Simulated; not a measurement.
Input and output of a self-consistent single point for BaF₂ (Fm-3m, 3 atoms in the cell) (unnamed code).

Level of theory: PBE0, default PAW files made with PBE (plane waves; the unnamed code).

```
CELL_PARAMETERS angstrom
      0.00000     3.06462     3.06462
      3.06462     0.00000     3.06462
      3.06462     3.06462     0.00000
ATOMIC_POSITIONS crystal
  Ba 0.00000 0.00000 0.00000
  F  0.25000 0.25000 0.25000
  F  0.75000 0.75000 0.75000
```

Reference input (self-consistent single point, DFT, PBE0, plane waves, default PAW files made with PBE): basis.ecutwfc = 420 eV; kpoints.mp_grid.grid = 5 5 5; hamiltonian.xc = pbe0; hamiltonian.pseudopotentials = {kind: paw} (the program's default PAW files); scf.occupations.method = fixed. This run's input differs from it in these lines:

Unnamed-code input:
```diff
@@ -12,3 +12,3 @@
 kpoints:
-  mp_grid: { grid: [5, 5, 5] }
+  mp_grid: { grid: [4, 4, 4] }
 hamiltonian:
```

Output (repeated stretches shortened):

```
   [... inner SCF lines left out ...]
SCF 1 stopped early in 2 iterations: F = -7572.373763 eV  dr2 = 2.85e-5
Functional: x = 0.75 pbe(κ = 0.804, μ = 0.2195149727645171) + 0.25 exact, c = pbe(β = 0.06672455060314922)
Exchange kernel: α = 0.2500, full range, Wigner–Seitz truncation, v(0) = 8269.3412 eV·Å³, q-mesh 4×4×4, nearest image of the exchange supercell L = 17.34 Å, …
SCF 2 stopped early in 7 iterations: F = -7576.130815 eV  dr2 = 2.22e-6
hybrid outer 1: dexx = +1.064e-2 eV, tail = 1.66e-5 eV
Exchange kernel: α = 0.2500, full range, Wigner–Seitz truncation, v(0) = 8269.3412 eV·Å³, q-mesh 4×4×4, nearest image of the exchange supercell L = 17.34 Å, …
SCF 3 converged in 4 iterations: F = -7576.130963 eV  dr2 = 3.05e-9
hybrid outer 2: dexx = +2.739e-7 eV, tail = 1.16e-8 eV, Δε = 2.42e-3 eV (about 7.76e-5 eV left of the loop's levels)
hybrid SCF converged: 2 outer / 11 inner (+2 warm-up), last move |dexx| = 2.74e-7 eV, tail = 1.16e-8 eV
Stability not checked (fock_operator)
Free energy (F): -7576.130963 eV
Frozen-core exchange: fock
Internal energy: -7576.130963 eV  (E = F + TS)
E sigma→0 (E₀):  -7576.130963 eV
Fermi energy:    1.505354 eV
--- Forces (eV/Å), atoms counted from 1 ---
  atom   1  Ba    -0.00000000     0.00000000     0.00000000
   [... zero for the other atoms too ...]
--- Stress (GPa, compression-positive) ---
        2.322027      -0.000000       0.000000
       -0.000000       2.322027      -0.000000
       -0.000000       0.000000       2.322027
  P = ⅓ Tr σ = 2.3220 GPa (23.220 kbar)
  The stress holds the Pulay correction. Without it, at fixed plane waves, as pw.x and ABINIT print it: P = 2.1250 GPa
```

The run converged, with 13 iterations in all over 3 SCF loops. Against the reference run the free energy stays essentially unchanged (within 1 meV/atom), the pressure stays at 2.32 GPa and the gap on the mesh goes from 9.686 to 9.676 eV.

The starting cell comes from a database of computed structures (which also holds hypothetical and non-ambient phases and stackings), without a prior relaxation at this level. Its lattice was rescaled by a random factor within 2.5 % of one. The unnamed code's pressure includes its estimate of the finite-basis (Pulay) stress.
